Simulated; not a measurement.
# MgTe: response to strain

Base system: MgTe in the zinc blende structure (space group F-43m, No. 216; a = 6.509 Å). Axes: x, y, z lie along the cube axes.

Strains are applied to the cell and any free atomic positions relax.

Computed with PBE/PAW, without spin-orbit coupling.

Notes on the quantities. energy relative to the base: free energy F.

```
change                       volume per atom  band gap  energy relative to the base
---------------------------  ---------------  --------  ---------------------------
base                                34.48 Å³   2.33 eV                   0 meV/atom
tensor shear ε_xy = +1.71 %         34.47 Å³   2.21 eV                +2.2 meV/atom
tensor shear ε_xy = +0.86 %         34.47 Å³   2.28 eV                +0.6 meV/atom
tensor shear ε_xy = +1.43 %         34.47 Å³   2.24 eV                +1.5 meV/atom
tensor shear ε_xy = +0.57 %         34.48 Å³   2.29 eV                +0.2 meV/atom
tensor shear ε_xy = +2.00 %         34.46 Å³   2.19 eV                +3.0 meV/atom
tensor shear ε_xy = +1.14 %         34.47 Å³   2.26 eV                +1.0 meV/atom
tensor shear ε_xy = +0.29 %         34.48 Å³   2.31 eV                +0.1 meV/atom
```

Spin-orbit coupling, missing from the scalar runs, can matter with Te. Whether these cells are dynamically stable was not tested.
